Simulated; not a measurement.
Consider a (001) superlattice of 6 layers of AlN and 6 of TiN (both in the rock salt type), in-plane lattice that of AlN strained by -3 %; the cell holds Al6N12Ti6 (AlN held in this type, which need not be the stable form). TiN is a metal, and barriers are from its Fermi level to the edges of the other layer.

These are PBE (plane waves to 420 eV, PAW) values and carry that method's errors. No spin–orbit coupling; the runs are not spin-polarised. Its k-point mesh 13×13×2, Fermi–Dirac width 0.05 eV.

Task: Predict its period and band alignment.

Result: 
```
Quantity                                                                                Value
----------------------------------------------------------------------  ---------------------
period                                                                                25.99 Å
in-plane lattice vector                                                               2.792 Å
strain of bulk AlN held on this lattice, in plane and along the normal  -3.00 %, then +2.62 %
strain of bulk TiN held on this lattice, in plane and along the normal  -7.03 %, then +3.33 %
hole barrier (PBE)                                                                    1.39 eV
electron barrier (PBE)                                                                3.01 eV
```
